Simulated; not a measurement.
What pressure 1.5 GPa does to IrO2

The reference is IrO₂ (space group Pa-3, No. 205; a = 4.8628 Å; a cell from a computed database, its experimental status unchecked).

The change: cell and atoms relaxed at a pressure of 1.5 GPa.

Calculations: PBEsol (PAW, no SOC). Γ-centred 8×8×8 mesh, Fermi–Dirac width 0.05 eV.

| quantity | base | changed | shift |
|---|---|---|---|
| density | 12.95 g/cm³ | 13.01 g/cm³ | +0.06 g/cm³ |
| lattice parameter a | 9.189 bohr | 9.175 bohr | -0.014 bohr |
| shortest interatomic distance | 3.760 bohr | 3.755 bohr | -0.005 bohr |
| enthalpy H = E + PV relative to the base's energy | – | +0.09 eV/atom | – |
| band gap | zero | zero | – |

Load acts through the strain it causes; cell and atoms are relaxed under it. Whether these cells are dynamically stable was not tested. No Hubbard U is applied, and correlation can decide whether such a compound is a metal. The final runs are not spin-polarised.
